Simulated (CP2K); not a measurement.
Worked example: self-consistent single point of CaHCl (P4/nmm, 6 atoms in the cell) in CP2K.

Method of the run: PBEsol, GPW, DZVP-MOLOPT-SR-GTH basis, GTH-PBE potentials (GTH_POTENTIALS) run with CP2K.

```
CaHCl
1.0
    3.84400     0.00000     0.00000
    0.00000     3.84400     0.00000
    0.00000     0.00000     6.83700
Cl H Ca
2 2 2
Direct
  0.50000   0.00000   0.64950
  0.00000   0.50000   0.35050
  0.00000   0.00000   0.00000
  0.50000   0.50000   0.00000
  0.50000   0.00000   0.19490
  0.00000   0.50000   0.80510
```

Reference input (self-consistent single point, DFT PBEsol, GPW, DZVP-MOLOPT-SR-GTH basis, GTH-PBE potentials (GTH_POTENTIALS)): CUTOFF = 500 Ry; REL_CUTOFF = 40 Ry; SMEAR/METHOD = FERMI_DIRAC; ELECTRONIC_TEMPERATURE = 1578.21 K; KPOINTS/SCHEME = MONKHORST-PACK 6 6 4; GAMMA_CENTERED = T; XC_FUNCTIONAL = PBE:PBESOL; Cl/BASIS_SET = DZVP-MOLOPT-SR-GTH; Cl/POTENTIAL = GTH-PBE-q7; H/BASIS_SET = DZVP-MOLOPT-SR-GTH; H/POTENTIAL = GTH-PBE-q1; Ca/BASIS_SET = DZVP-MOLOPT-SR-GTH. This run's input differs from it in these lines:

```diff
@@ -40,3 +40,3 @@
     &KPOINTS
-      SCHEME MONKHORST-PACK 6 6 4
+      SCHEME MONKHORST-PACK 8 8 5
       GAMMA_CENTERED T
```

Output, abridged:

```
 SCF WAVEFUNCTION OPTIMIZATION

  Step     Update method      Time    Convergence         Total energy    Change
     1 NoMix/Diag. 0.20E+00      -     1.86204652      -104.6643946191 -1.05E+02
     2 Broy./Diag. 0.20E+00      -     0.00668664      -104.1290198493  5.35E-01
     3 Broy./Diag. 0.20E+00      -     0.02380195      -104.3958325201 -2.67E-01
     4 Broy./Diag. 0.20E+00      -     0.00287777      -104.6311774830 -2.35E-01
     5 Broy./Diag. 0.20E+00      -     0.00618950      -104.6218287161  9.35E-03
     6 Broy./Diag. 0.20E+00      -     0.00214500      -104.6090805965  1.27E-02
   [... 5 lines left out ...]
    12 Broy./Diag. 0.20E+00      -     0.00000450      -104.6119582312 -1.16E-04
    13 Broy./Diag. 0.20E+00      -     0.00000130      -104.6120235338 -6.53E-05
    14 Broy./Diag. 0.20E+00      -     0.00000114      -104.6120359313 -1.24E-05
    15 Broy./Diag. 0.20E+00      -     0.00000025      -104.6120354602  4.71E-07
  *** SCF run converged in    15 steps ***

  Overlap energy of the core charge distribution:               0.00000000000000
  Self energy of the core charge distribution:               -214.91247929394663
  Core Hamiltonian energy:                                     50.35637565422115
  Hartree energy:                                              76.62262350437246
  Exchange-correlation energy:                                -16.67855530835718
  Electronic entropic energy:                                  -0.00000001649344
  Fermi energy:                                                 0.21739461850605

  Total energy:                                              -104.61203546020376
  Total energy (extrapolated to T->0):                       -104.61203545195704

                     Mulliken Population Analysis

   [... lines left out ...]

 STRESS| Analytical stress tensor [bar]
 STRESS|                        x                   y                   z
 STRESS|      x       -2.42772380865E+04   6.98816165270E-06   6.06309204242E-08
 STRESS|      y        6.98816165270E-06  -2.42772368236E+04   6.14392078733E-08
 STRESS|      z        6.06309204242E-08   6.14392078733E-08  -1.83459371695E+04
 STRESS| 1/3 Trace                                            -2.23001373599E+04
```

The run converged in 15 iterations. Against the reference run the free energy is nearly the same (within 1 meV/atom), the pressure stays at -2.23 GPa, the largest force stays at 0.069 eV/Å and the gap on the mesh goes from 3.714 to 3.748 eV.

The starting cell comes from a database of published, mostly measured structures (it also holds non-ambient and calculated ones), without a prior relaxation at this level. Values carry the incompleteness of an atom-centred basis. The potentials were made for another functional than the one used.

Cost on one core of a shared machine: roughly 40 s.
